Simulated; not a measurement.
Starting structure for HCl on the (10-10) surface of alpha quartz (every outer O closed by H; a constructed slab, bottom: O), one in a cell of 28 Å², started at the site 'top H'.

Host crystal: alpha quartz, with a band gap (PBE, scalar-relativistic without spin-orbit coupling).

```xyz
29
Lattice="5.0211 0.0000 0.0000 0.0000 5.5095 0.0000 0.0000 0.0000 32.0000" Properties=species:S:1:pos:R:3 pbc="T T T"
O      3.6766     2.3933    10.6476
O      0.9476     0.9615    10.8405
Si     4.8802     1.8713    11.6532
O      0.6630     3.1059    12.3566
O      4.0082     1.0253    12.7342
O      2.7141     4.3718    13.4805
Si     1.2565     3.6999    13.7481
Si     3.8063    -0.0235    13.9571
O      0.2152     4.8083    14.3230
O      1.3933     2.5059    14.8454
O      3.2881     0.7153    15.3070
Si     2.3406     1.8461    15.9879
O      3.2856     2.9788    16.6693
O      1.3936     1.1848    17.1297
O      0.2128     4.3943    17.6558
Si     3.8041     3.7158    18.0203
Si     1.2552    -0.0070    18.2289
O      2.7119     4.8293    18.4985
O      4.0059     2.6648    19.2413
O      0.6634     0.5894    19.6199
Si     4.8769     1.8207    20.3246
O      0.9412     2.7284    21.1440
O      3.6720     1.2973    21.3279
H      3.9343     2.9660     9.9124
H      1.8494     1.3384    10.8020
H      1.8453     2.3564    21.1741
H      3.9335     0.7481    22.0793
Cl     3.9335     0.7481    24.1393
H      5.1835     0.7481    23.8393
```

Calculation: PBE with D3(BJ) dispersion (plane waves to 420 eV, PAW).

Model: 29-atom slab, 12.2 Å thick at the start with caps and adatoms under the adsorbate (thin: gaps and levels are the slab's own), 4x4x1 mesh, Fermi-Dirac 0.01 eV, dipole correction, 13 atoms held, the rest relaxed; no symmetry held; no spin, no spin-orbit, no U. Held atoms (counted from 1): 1, 2, 3, 4, 5, 6, 7, 8, 9, 10, 11, 24, 25.

### Question
Which atoms move most when this structure relaxes, how far, and what energy is gained?

### Answer
the energy falls by 0.63 eV. At the end no host atom lies within bonding distance. In D3-corrected PBE it is, or lies within 0.03 eV of, the lowest of the starts that converged. Moves over a fifth of the largest (Å, atoms counted from 1):

| atom | Δx | Δy | Δz |
|---|---|---|---|
| Cl28 | 1.59 | 4.14 | -1.18 |
| H29 | 0.60 | 3.20 | -1.81 |

Path of the relaxation:

```csv
step,E − E_final (eV),largest force component (eV/Å)
1,0.626,0.869
7,0.373,0.081
14,0.250,0.276
22,0.221,0.029
29,0.213,0.149
36,0.198,0.098
43,0.014,0.233
50,0.000,0.023
```
